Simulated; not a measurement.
**Fe2Si, pressure series**

Take Fe2Si (space group P-3m1, No. 164; ferromagnetic; a cell from a computed database, its experimental status unchecked) as the base.

```
Fe2Si
1.0
    3.92622     0.00000     0.00000
   -1.96311     3.40021     0.00000
    0.00000     0.00000     4.83409
Fe Si
4 2
Cartesian
  0.00000   2.26680   3.27957
  1.96311   1.13340   1.55452
  0.00000   0.00000   2.41704
  0.00000   0.00000   0.00000
  1.96311   1.13340   3.96159
  0.00000   2.26680   0.87250
```

Cell and atoms are relaxed at each pressure.

Level of theory: PBE (PAW, spin-orbit coupling left out), earlier PAW set.

```json
[
 {"case": "base", "density": "7.19 g/cm³", "shortest interatomic distance": "2.367 Å"},
 {"case": "pressure −2 GPa", "density": "7.13 g/cm³", "shortest interatomic distance": "2.373 Å"},
 {"case": "pressure −1 GPa", "density": "7.16 g/cm³", "shortest interatomic distance": "2.370 Å"},
 {"case": "pressure 0.9 GPa", "density": "7.22 g/cm³", "shortest interatomic distance": "2.364 Å"},
 {"case": "pressure 2.1 GPa", "density": "7.26 g/cm³", "shortest interatomic distance": "2.361 Å"},
 {"case": "pressure 4.5 GPa", "density": "7.33 g/cm³", "shortest interatomic distance": "2.355 Å"},
 {"case": "pressure 9 GPa", "density": "7.45 g/cm³", "shortest interatomic distance": "2.343 Å"},
 {"case": "pressure 15 GPa", "density": "7.61 g/cm³", "shortest interatomic distance": "2.329 Å"},
 {"case": "pressure 22.5 GPa", "density": "7.79 g/cm³", "shortest interatomic distance": "2.312 Å"},
 {"case": "pressure 30 GPa", "density": "7.96 g/cm³", "shortest interatomic distance": "2.297 Å"}
]
```

Other magnetic orders, which the real material may have, were not ruled out. Load acts through the strain it causes; cell and atoms are relaxed under it. Stability against distortions was not tested. No other phases were tried under pressure.
